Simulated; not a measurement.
This input is the reference run, ZnS in the zinc blende structure (space group F-43m, No. 216), computed with Kohn–Sham DFT with the PBE functional, run with PAW and 420 eV plane waves, no SOC:

Input:
```yaml
crystal:
  lattice:
    - [0, 2.7217194623, 2.7217194623]
    - [2.7217194623, 0, 2.7217194623]
    - [2.7217194623, 2.7217194623, 0]
  atoms:
    - { symbol: Zn, position: [0, 0, 0] }
    - { symbol: S, position: [0.25, 0.25, 0.25] }
basis: { ecutwfc: 420, ecutrho_ratio: 4, xc_grid: 2, fft_grid_basis: typed }
kpoints: { mp_grid: { grid: [10, 10, 10] } }
hamiltonian:
  xc: pbe
  dispersion: none
  pseudopotentials: { kind: paw }
scf: { occupations: { method: fermi_dirac, width: 0.05 }, convergence: { dr2_threshold: 0.0000000002 } }
output: { forces: true, stress: true }
checkpoint: { write: state.ck, write_every: 1000 }
```

Question: Write the input for this change: tensor shear ε_xy = +0.57 % (engineering shear γ = 0.0114), atoms relaxed at fixed cell.

Answer: 
Input:
```yaml
crystal:
  lattice:
    - [0.0155138009, 2.7217194623, 2.7217194623]
    - [2.7217194623, 0.0155138009, 2.7217194623]
    - [2.7372332632, 2.7372332632, 0]
  atoms:
    - { symbol: Zn, position: [0, 0, 0] }
    - { symbol: S, position: [0.25, 0.25, 0.25] }
basis: { ecutwfc: 420, ecutrho_ratio: 4, xc_grid: 2, fft_grid_basis: typed }
kpoints: { mp_grid: { grid: [10, 10, 10] } }
hamiltonian:
  xc: pbe
  dispersion: none
  pseudopotentials: { kind: paw }
scf: { occupations: { method: fermi_dirac, width: 0.05 }, convergence: { dr2_threshold: 0.0000000002 } }
relax: { f_tol: 0.005, max_steps: 50 }
output: { forces: true, stress: true }
checkpoint: { write: state.ck, write_every: 1000 }
```
This is the input that was run.

The cells carry an imposed strain or load. No phonon test of stability was made.
